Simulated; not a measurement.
Take HgTe in the zinc blende structure (space group F-43m, No. 216; a = 6.5098 Å) as the base. Axes: x, y, z lie along the cube axes.

All numbers come from PBEsol (plane waves to 420 eV, PAW, no SOC).

Before the change:

| Quantity | Value |
|---|---|
| Shortest interatomic distance | 2.819 Å |

Perturbation: tensor shear ε_xy = +2.35 % (engineering shear γ = 0.0470), atoms relaxed at fixed cell.

Question: How does this affect the valley order?

Answer: The valley order (the lowest conduction-band minima on the path, energy above the VBM, named in the base's zone) comes out as Γ 0.01 eV; L along [1-1-1] 0.37 eV; L along [111] 0.74 eV.

Question: Estimate the effect on the largest internal atomic displacement.

Answer: The largest internal atomic displacement is 0.033 Å.

Question: How does this affect the energy relative to the base?

Answer: The energy grows by 5.0 meV/atom.

Question: How does this affect the shortest interatomic distance?

Answer: The shortest interatomic distance falls by 0.005 Å, from 2.819 Å to 2.814 Å.

With Hg and Te present, leaving out spin-orbit coupling can change the band edges. The cells carry an imposed strain or load. Whether these cells are dynamically stable was not tested. The final runs are not spin-polarised.

The program is a code for electronic structure.
